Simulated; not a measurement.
**MgB2: response to strain**

The reference is MgB₂ (space group P6/mmm, No. 191; a = 3.0753 Å, c = 3.5248 Å; relaxed with 0.1 eV smearing). Axes: x lies along a and z along c of the hexagonal cell.

Strains are applied to the cell and any free atomic positions relax.

All numbers come from PBE, PAW, 420 eV (no spin-orbit coupling).

Notes on the quantities. energy relative to the base: free energy F; pressure: mean of the normal stresses, compression positive.

```tsv
variant	energy relative to the base	pressure	shortest interatomic distance
base	0 meV/atom	0.0 GPa	1.776 Å
uniaxial strain ε_xx = −3.00 %	+12 meV/atom	5.6 GPa	1.747 Å
uniaxial strain ε_xx = −2.50 %	+8.2 meV/atom	4.6 GPa	1.751 Å
uniaxial strain ε_xx = −2.00 %	+5.2 meV/atom	3.6 GPa	1.755 Å
uniaxial strain ε_xx = −1.50 %	+2.9 meV/atom	2.7 GPa	1.760 Å
uniaxial strain ε_xx = −0.50 %	+0.3 meV/atom	0.9 GPa	1.770 Å
uniaxial strain ε_xx = +1.00 %	+1.3 meV/atom	-1.7 GPa	1.779 Å
uniaxial strain ε_xx = +1.50 %	+2.8 meV/atom	-2.5 GPa	1.781 Å
uniaxial strain ε_xx = +2.00 %	+5.0 meV/atom	-3.3 GPa	1.781 Å
uniaxial strain ε_xx = +3.00 %	+11 meV/atom	-4.7 GPa	1.782 Å
```

No phonon test of stability was made. The final runs are not spin-polarised.
